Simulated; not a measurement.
Start of a relaxation of (GaSb)9/(InAs)5 zinc blende (110) superlattice on GaSb (the substrate's cell is 0.3 % off cubic on its mesh, so the two in-plane strains differ):

```
CELL_PARAMETERS angstrom
      4.39963     0.00000     0.00000
      0.00000     6.20110     0.00000
      0.00000     0.00000    30.70723
ATOMIC_POSITIONS crystal
  Ga 0.00000 0.00000 0.00000
  Sb 0.50000 0.25000 0.00000
  Ga 0.50000 0.50000 0.07164
  Sb 0.00000 0.75000 0.07164
  Ga 0.00000 0.00000 0.14328
  Sb 0.50000 0.25000 0.14328
  Ga 0.50000 0.50000 0.21492
  Sb 0.00000 0.75000 0.21492
  Ga 0.00000 0.00000 0.28655
  Sb 0.50000 0.25000 0.28655
  Ga 0.50000 0.50000 0.35819
  Sb 0.00000 0.75000 0.35819
  Ga 0.00000 0.00000 0.42983
  Sb 0.50000 0.25000 0.42983
  Ga 0.50000 0.50000 0.50147
  Sb 0.00000 0.75000 0.50147
  Ga 0.00000 0.00000 0.57311
  Sb 0.50000 0.25000 0.57311
  In 0.50000 0.50000 0.64445
  As 0.00000 0.75000 0.64445
  In 0.00000 0.00000 0.71550
  As 0.50000 0.25000 0.71550
  In 0.50000 0.50000 0.78655
  As 0.00000 0.75000 0.78655
  In 0.00000 0.00000 0.85760
  As 0.50000 0.25000 0.85760
  In 0.50000 0.50000 0.92866
  As 0.00000 0.75000 0.92866
```

Level of theory: PBE (plane waves to 420 eV, PAW). No spin–orbit coupling. Its k-point mesh 7×5×1, Fermi–Dirac width 0.01 eV.

Held fixed: cell quantities a, b, angles; free forces relaxed under 0.02 eV/Å.

Task: What does it relax into, and how much energy is released?

Result: The energy falls by 0.358 eV, and the end has space group Pmm2, which the start had and the run cannot lower.

```
CELL_PARAMETERS angstrom
      4.39963     0.00000     0.00000
      0.00000     6.20110     0.00000
      0.00000     0.00000    30.70186
ATOMIC_POSITIONS crystal
  Ga 0.00000 0.98783 0.99869
  Sb 0.50000 0.23722 0.00113
  Ga 0.50000 0.48590 0.07230
  Sb 0.00000 0.73649 0.07078
  Ga 0.00000 0.98580 0.14270
  Sb 0.50000 0.23637 0.14364
  Ga 0.50000 0.48597 0.21505
  Sb 0.00000 0.73666 0.21468
  Ga 0.00000 0.98580 0.28655
  Sb 0.50000 0.23651 0.28655
  Ga 0.50000 0.48597 0.35805
  Sb 0.00000 0.73666 0.35842
  Ga 0.00000 0.98580 0.43041
  Sb 0.50000 0.23637 0.42947
  Ga 0.50000 0.48590 0.50081
  Sb 0.00000 0.73649 0.50233
  Ga 0.00000 0.98783 0.57441
  Sb 0.50000 0.23722 0.57198
  In 0.50000 0.52347 0.64504
  As 0.00000 0.77290 0.64333
  In 0.00000 0.02576 0.71496
  As 0.50000 0.27405 0.71592
  In 0.50000 0.52585 0.78655
  As 0.00000 0.77496 0.78655
  In 0.00000 0.02576 0.85815
  As 0.50000 0.27405 0.85719
  In 0.50000 0.52347 0.92806
  As 0.00000 0.77290 0.92977
```
